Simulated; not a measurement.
Start of a relaxation of zinc blende HgSe, (001) cell, strained to MgTe (held in plane at the lattice of MgTe):

```
CELL_PARAMETERS angstrom
      4.60327     0.00000     0.00000
      0.00000     4.60327     0.00000
      0.00000     0.00000     6.11900
ATOMIC_POSITIONS crystal
  Hg 0.00000 0.00000 0.00000
  Se 0.50000 0.00000 0.25000
  Hg 0.50000 0.50000 0.50000
  Se 0.00000 0.50000 0.75000
```

Method: PBE (plane waves to 420 eV, PAW). No spin–orbit coupling. Its k-point mesh 7×7×5, Fermi–Dirac width 0.01 eV.

Held fixed: cell quantities a, b, angles; free forces relaxed under 0.01 eV/Å.

### Question
What does it relax into, and how much energy is released?

### Answer
The energy falls by 0.023 eV, and the end has space group I-4m2, which the start had and the run cannot lower.

```
CELL_PARAMETERS angstrom
      4.60327     0.00000     0.00000
      0.00000     4.60327     0.00000
      0.00000     0.00000     5.88876
ATOMIC_POSITIONS crystal
  Hg 0.00000 0.00000 0.00000
  Se 0.50000 0.00000 0.25000
  Hg 0.50000 0.50000 0.50000
  Se 0.00000 0.50000 0.75000
```
